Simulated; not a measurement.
## ZnO, thickness series

Take ZnO in the wurtzite structure (space group P6_3mc, No. 186; a = 3.280 Å, c = 5.294 Å) as the base. Axes: x lies along a and z along c of the hexagonal cell.

Free-standing slabs (4 atom(s) a layer) normal to the y axis with 15 Å of vacuum; in-plane cell held at bulk.

Method: PBE, no spin-orbit coupling, earlier PAW set.

Before the change:

| Property | Result |
|---|---|
| Band gap | 0.74 eV |

Question: The aim is a band gap between 0.87 eV and 0.93 eV. Which of these changes reaches it?
(A) 3 layers
(B) 1 layer
(C) 4 layers

Answer: C, 4 layers. It gives 0.91 eV; 3 layers gives 1.04 eV; 1 layer gives 1.77 eV. Changes not listed may reach it too

Stability against distortions was not tested.
